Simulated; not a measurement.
rock salt CaSe, (001) cell, strained to CdSe (held in plane at the PBE lattice of rock salt CdSe, a high-pressure phase, not of the usual wurtzite or zinc blende one): strain -3.71 and -3.71 % in plane, +1.48 % along the normal after relaxing.

```
CELL_PARAMETERS angstrom
      4.05606     0.00000     0.00000
      0.00000     4.05606     0.00000
      0.00000     0.00000     6.04545
ATOMIC_POSITIONS crystal
  Ca 0.00000 0.00000 0.00000
  Se 0.50000 0.50000 0.00000
  Ca 0.50000 0.50000 0.50000
  Se 0.00000 0.00000 0.50000
```

Methods: PBE (plane waves to 420 eV, PAW); r2SCAN (plane waves to 500 eV, PAW); PBE with spin-orbit coupling (plane waves to 420 eV, PAW); HSE06 (plane waves to 420 eV, PAW). Geometries and values that name no level are of the first. Values not marked SOC have no spin–orbit coupling; PBE gaps are too small against experiment. Its k-point mesh 8×8×5, Fermi–Dirac width 0.01 eV. HSE06 ran on meshes of its own (5×5×3); its edges and gaps are taken over the mesh and over extra points off it, mostly where PBE has its edges.

All levels ran on one geometry.

```csv
level,mesh,gap (eV),valence edge over the mean potential (eV),conduction edge (eV)
PBE,8×8×5,1.92,2.55,4.47
r2SCAN,8×8×5,2.37,2.29,4.66
HSE06,5×5×3,___,___,___
PBE+SOC,8×8×5,1.78,2.69,4.47
```

Problem. Fill in the missing entries.

Solution. 
- HSE06, gap (eV): 2.85
- HSE06, valence edge over the mean potential (eV): 1.98
- HSE06, conduction edge (eV): 4.83
